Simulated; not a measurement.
Base system: a 16-atom supercell of MoP (space group P-6m2, No. 187; a = 3.206 Å, c = 3.174 Å) at its relaxed geometry.

The values are results of an electronic-structure code, PBEsol, PAW, cutoff 420 eV, without spin-orbit coupling, not measurements.

One neutral defect a cell, atoms relaxed at fixed cell.

One change was made to it. Results:

```tsv
quantity	base	after
largest displacement of a host atom from its site in the perfect cell	–	0.04 Å
pressure	0.0 GPa	2.6 GPa
```

Problem. Name the change that was made.
A) H interstitial (started 1.93 Å from the nearest host atom)
B) Zr on a Mo site
C) Au on a P site, symmetric start
D) Sb on a P site

Solution. A, H interstitial (started 1.93 Å from the nearest host atom). For comparison, the pressure in the other runs: Zr on a Mo site gives 7.2 GPa; Sb on a P site gives 11.0 GPa; Au on a P site, symmetric start gives 8.4 GPa.

In so small a cell the defect repeats every few ångströms: this is an ordered compound, not a dilute defect. Defects with a symmetric start kept the site's symmetry and may sit on a saddle; the others started slightly shaken. The final runs are not spin-polarised. An odd electron count without spin: Mo8P8H and MoP.
